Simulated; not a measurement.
Unnamed-code run on a sheet of HfS2 (3 atoms in the cell): self-consistent single point.

Level of theory: PBE, PAW files (plane waves; the unnamed code).

```xyz
3
Lattice="3.6134 0.0000 0.0000 -1.8067 3.1293 0.0000 0.0000 0.0000 16.9379" Properties=species:S:1:pos:R:3 pbc="T T T"
Hf     0.0139    -0.0255     8.5165
S      0.0399     2.1172     9.9593
S      1.7529     1.0376     6.9311
```

Reference input (self-consistent single point, DFT, PBE, plane waves, PAW files): basis.ecutwfc = 420 eV; kpoints.mp_grid.grid = 6 6 1; hamiltonian.xc = pbe; hamiltonian.pseudopotentials = {kind: paw} (the program's default PAW files); scf.occupations.method = cold; scf.occupations.width = 0.1 eV. This run's input differs from it in these lines:

Unnamed-code input:
```diff
@@ -13,3 +13,3 @@
   mp_grid:
-    grid: [6, 6, 1]
+    grid: [9, 9, 1]
 hamiltonian:
```

Output, abridged:

```
SCF iter   1: F=—  HF=-17531.867499 eV  |F-HF|=—  |Δ(HF+E_count)|=         —  Δρ=3.17e-2  dr2=3.29e0  ethr=3.10e-3  ⟨swp⟩=9.2  Hψ=5323  notcnv=0
all-band conjugate gradients solve this SCF's bands
preconditioner: auto → Resta (q_TF=auto, 2.084 Å⁻¹)
SCF iter   2: F=—  HF=-17531.023075 eV  |F-HF|=—  |Δ(HF+E_count)|=   8.44e-1  S|Δr|=   1.05e-9  Δρ=1.27e-2  dr2=4.23e-1  ethr=3.10e-3  ⟨swp⟩=4.0  Hψ=2513  notcnv=0
   [... lines left out ...]
SCF iter   8: F=—  HF=-17530.949344 eV  |F-HF|=—  |Δ(HF+E_count)|=   3.38e-5  S|Δr|=  1.27e-10  Δρ=3.37e-5  dr2=2.52e-6  ethr=7.27e-8  ⟨swp⟩=2.0  Hψ=1553  notcnv=0
SCF iter   9: F=—  HF=-17530.949346 eV  |F-HF|=—  |Δ(HF+E_count)|=   1.74e-6  S|Δr|=  3.55e-12  Δρ=7.00e-6  dr2=1.47e-7  ethr=6.64e-9  ⟨swp⟩=2.0  Hψ=1722  notcnv=0
SCF iter  10: F=-17530.949346 eV  HF=-17530.949346 eV  |F-HF|=5.02e-10  |Δ(HF+E_count)|=   6.91e-9  S|Δr|=  7.53e-13  Δρ=1.18e-6  dr2=2.21e-9  ethr=2.63e-10  ⟨swp⟩=8.0  Hψ=4892  notcnv=0
SCF 1 converged in 10 iterations: F = -17530.949346 eV  dr2 = 2.21e-9
Stability not checked (fill_not_monotonic)
Free energy (F): -17530.949346 eV
F+E_penalty+E_count: -17530.949346 eV  (lagrangian_ev)
Internal energy: -17530.949346 eV  (E = F + TS)
E sigma→0 (E₀):  -17530.949346 eV
Fermi energy:    -0.526784 eV
--- Forces (eV/Å), atoms counted from 1 ---
  atom   1  Hf     0.07401472     0.11384619    -1.20930694
  atom   2  S     -0.32080358    -0.21845876     0.06369071
  atom   3  S      0.24678301     0.10461713     1.14560827
--- Stress (GPa, compression-positive) ---
        0.147921       0.156937      -0.714470
        0.156937      -0.181055      -0.402407
       -0.714470      -0.402407      -1.443121
  P = ⅓ Tr σ = -0.4921 GPa (-4.921 kbar)
  The stress holds the Pulay correction. Without it, at fixed plane waves, as pw.x and ABINIT print it: P = -0.5027 GPa
```

The run converged in 10 iterations. Against the reference run the free energy drops by 4.0 meV/atom, the largest force moves little (1.224 to 1.217 eV/Å) and the gap on the mesh goes from 0.904 to 0.937 eV. That rise comes from which k-points are sampled: the 9 × 9 mesh, centred on Γ, leaves out the M points, which the 6 × 6 mesh holds, so the larger gap isn't the better converged one.

The starting cell was generated: these elements placed on a structure prototype, without a prior relaxation; it need not be a known phase or ordering of this composition. Its atoms were displaced at random. Spin-orbit coupling is off. Forces in this geometry exceed 1 eV/Å.
